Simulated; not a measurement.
Surface energy of the (311) surface of fcc Ca in its 1x1 cell, outermost plane spacing 1.67 Å in the ideal cut, worked from total energies, which count from the potentials' own zero.

The numbers are results of LDA, at the PBE geometry (plane waves to 420 eV, PAW), not measurements.

Model: 7-atom slab, 10.0 Å thick at the start (thin: gaps and levels are the slab's own), 10x6x1 mesh, Fermi-Dirac 0.1 eV, dipole correction, single point; on the structure that PBE left under its start's symmetry; no spin, no spin-orbit, no U.

```csv
quantity,value
"slab, Ca7",-12406.1984 eV
"bulk cell, Ca, on the slab's in-plane mesh",-1772.5804 eV
area of one face,25.356 Å²
```

What surface energy follows, as the mean over the slab's two faces?

the slab holds N = 7 bulk cells, so E(slab) − N·E(bulk) is the energy of its two faces. Divided by 2A = 50.71 Å² this is 36.8 meV/Å², and with 1 eV/Å² = 16.02 J/m², γ = 0.59 J/m².
